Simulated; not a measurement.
Band offset of ZnSe/CdS (001) on Ge by the potential line-up, from a (001) superlattice of 7 double layers of ZnSe and 13 of CdS (both in the zinc blende type), in-plane lattice that of Ge; the cell holds Zn7Se7Cd13S13; its two interfaces are unlike, and offsets are their mean (CdS held in this type, which need not be the stable form). Offsets are the edge of CdS less that of ZnSe.

Methods: PBE (plane waves to 420 eV, PAW); HSE06 (plane waves to 420 eV, PAW). Geometries and values that name no level are of the first. Scalar-relativistic, without spin–orbit coupling; PBE gaps are too small against experiment. Its k-point mesh 6×6×1, Fermi–Dirac width 0.01 eV. HSE06 ran on meshes of its own (5×5×4, 5×5×3); its edges and gaps are taken over the mesh and over extra points off it, mostly where PBE has its edges.

```csv
quantity (eV),ZnSe,CdS
valence edge over the bulk's mean potential (HSE06),0.727,0.470
conduction edge over the same (HSE06),2.928,2.481
```

In the superlattice the mean electrostatic potential energy in CdS lies -0.115 eV against that in ZnSe (PBE).

Q: Work out the offsets and the type of alignment.

A: Valence: 0.470 − (0.727) + (-0.115) = -0.372 eV. Conduction: 2.481 − (2.928) + (-0.115) = -0.562 eV. The junction is type II (staggered).
